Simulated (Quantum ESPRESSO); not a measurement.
# One base run on a (001) slab of AlV2C (cut from a parent of space group no. 194; 8 atoms in the cell) and variants with one or two settings moved

```
AlV2C
1.0
    2.92341     0.00000     0.00000
   -1.46170     2.53174     0.00000
    0.00000     0.00000    24.96060
Al V C
2 4 2
Direct
  0.33333   0.66667   0.28044
  0.66667   0.33333   0.54295
  0.33333   0.66667   0.45705
  0.66667   0.33333   0.36634
  0.66667   0.33333   0.71956
  0.33333   0.66667   0.62886
  0.00000   0.00000   0.67421
  0.00000   0.00000   0.41170
```

Base run A: revPBE, PseudoDojo standard norm-conserving (PBE) pseudopotentials (Quantum ESPRESSO), self-consistent single point.

Its settings: ecutwfc = 85 Ry; occupations = smearing; smearing = cold; degauss = 0.0073499 Ry; input_dft = revpbe; mixing_mode = local-TF; potentials = {Al: Al.upf, V: V.upf, C: C.upf}; K_POINTS = automatic 7 7 1 0 0 0; conv_thr = 1e-11 Ry; mixing_beta = 0.4.

The starting cell comes from a database of computed structures (which also holds hypothetical and non-ambient phases and stackings), without a prior relaxation at this level. The slab is cut from that crystal, and its faces are unrelaxed. Its lattice was rescaled in the plane by a random factor within 2.5 % of one. Spin polarisation is off. The two faces of this cut differ, and no dipole correction was used. In the base run, forces exceed 1 eV/Å.

ΔF is the free energy per atom less that of run A. A dash stands where there is no value to compare (another energy zero or no entropy term, no result, no spin, no clean gap, or a mesh too coarse for one). Absolute energies have different zeros for different potentials, functionals, Hubbard and dispersion terms and are not compared across them.

Run A gave: largest force (eV/Å) 1.194; k-points 8.

Runs:
- B: ecutwfc: 85 Ry → 34 Ry
- C: K_POINTS: automatic 7 7 1 0 0 0 → automatic 9 9 1 0 0 0
- D: input_dft: revpbe → rvv10 [rVV10]
- E: vacuum of 15 angstrom (first run: 14 Å)
- F: mixing_beta: 0.4 → 0.5; mixing_mode: local-TF → plain

Task: What does run C change against A?

Result: The free energy falls by 6.5 meV/atom and the largest force goes from 1.194 to 1.131 eV/Å.

Task: What does run D change against A?

Result: The largest force goes from 1.194 to 0.898 eV/Å.

```csv
run,ΔF (meV/atom),largest force (eV/Å),k-points
A,0.00,1.194,8
B,5966.8,2.664,8
C,-6.5,1.131,12
D,–,0.898,8
E,0.01,1.196,8
F,0.00,1.194,8
```
